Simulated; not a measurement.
BaAlHO2 (model structure, started from the SrVO2H type, P4/mmm, No. 123, 5 atoms in the cell) was calculated with dielectric-dependent PBEsol hybrid (plane waves, PAW).

Run with plane-wave cutoff 460 eV, 6×6×6 k mesh, Fermi–Dirac smearing 0.01 eV, exact-exchange fraction 0.214 as found, scalar-relativistic PAW data made under PBE.

Cell (relaxed with PBEsol):

```
AlBaHO2
1.0
    3.81661     0.00000     0.00000
    0.00000     3.81661     0.00000
    0.00000     0.00000     3.95732
Ba Al O H
1 1 2 1
Direct
  0.50000   0.50000   0.50000
  0.00000   0.00000   0.00000
  0.50000   0.00000   0.00000
  0.00000   0.50000   0.00000
  0.00000   0.00000   0.50000
```

**Question.** Predict the band gap, smallest direct gap on the k points sampled and Γ–Γ gap.

**Answer.** 
band gap: 4.67 eV (on the SCF k mesh)
smallest direct gap on the k points sampled: 4.95 eV
Γ–Γ gap: 6.84 eV

Note: the relaxation could raise the start's symmetry but not lower it, so the cell can be a saddle point; cell and atoms aren't relaxed at this level (pressure -2.0 GPa).

Spin–orbit coupling is not included.

Computed values are for the static lattice.

A model structure was made by putting elements into a prototype or built by hand; it is no filed structure, need not be a known phase, and can be a saddle point held by its symmetry.
